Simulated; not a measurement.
Base system: Ru in the hcp (Mg type) structure (space group P6_3/mmc, No. 194; relaxed with 0.1 eV smearing).

```
CELL_PARAMETERS angstrom
      2.72191     0.00000     0.00000
     -1.36096     2.35725     0.00000
      0.00000     0.00000     4.29398
ATOMIC_POSITIONS crystal
  Ru 0.66667 0.33333 0.75000
  Ru 0.33333 0.66667 0.25000
```

Cartesian axes are those of the cell as printed.

The values are results of Kohn–Sham DFT with the PBE functional, run with PAW and 420 eV plane waves, spin-orbit coupling left out, not measurements.

Strains are applied to the cell and any free atomic positions relax.

One change was made to it. Results:

The shortest interatomic distance goes up by 0.0058 Å, from 2.661 Å to 2.666 Å; the pressure (mean of the normal stresses, compression positive) goes from zero to -8.1 GPa; the energy rises by 20 meV/atom.

Question: What was done to the base?
A. uniaxial strain ε_xx = +3.00 %
B. uniaxial strain ε_xx = +1.50 %
C. uniaxial strain ε_xx = −2.00 %
D. uniaxial strain ε_xx = −2.50 %
E. uniaxial strain ε_xx = −0.50 %

Answer: A, uniaxial strain ε_xx = +3.00 %. For comparison, the energy relative to the base in the other runs: uniaxial strain ε_xx = −2.50 % gives +16 meV/atom; uniaxial strain ε_xx = −0.50 % gives +0.6 meV/atom; uniaxial strain ε_xx = −2.00 % gives +10 meV/atom; uniaxial strain ε_xx = +1.50 % gives +5.2 meV/atom.

No phonon test of stability was made. The final runs are not spin-polarised.
